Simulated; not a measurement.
**N on the 1x1 (110) surface of 3C silicon carbide (cut with top plane C + Si), one in a 2x2 cell, started at the site 'over Si at depth 1.5 Å'**

Calculation: PBE (plane waves to 420 eV, PAW).

Set-up: 49 atoms, 7.7 Å thick at the start under the adsorbate (thin: gaps and levels are the slab's own); mesh 3x3x1; 0.01 eV smearing; dipole correction on; 24 atoms held, the rest relaxed; held to the start's symmetry, so lower structures may exist; spin-polarised, ending with about 1.0 μB a cell; orders that need a larger cell were not tried, no spin-orbit, no U, no dispersion correction. At the end it is bonded to C + 2 Si. In PBE this state lies 0.08 eV over the lowest of the starts that converged ('top C').

- adsorption energy against ½ N2(g) = 0.80 eV
- change of the step from the bottom to the top vacuum level, against the clean slab = -0.19 eV
- energy released by relaxation = 1.86 eV
- height of the binding atom over the mean of the host atoms within 0.3 Å of the top one = 0.643 Å
- magnetic moment of the cell = 1.00 μB
- nearest host atoms of the binding atom = C at 1.46 Å, Si at 2.01 Å, Si at 2.01 Å
- largest move of a host atom = 0.52 Å
- note = the adsorbate left its starting site by 0.6 Å
- cost = very roughly 29 core-minutes

A negative adsorption energy means that the adsorbate is more stable on the surface than in its reference.
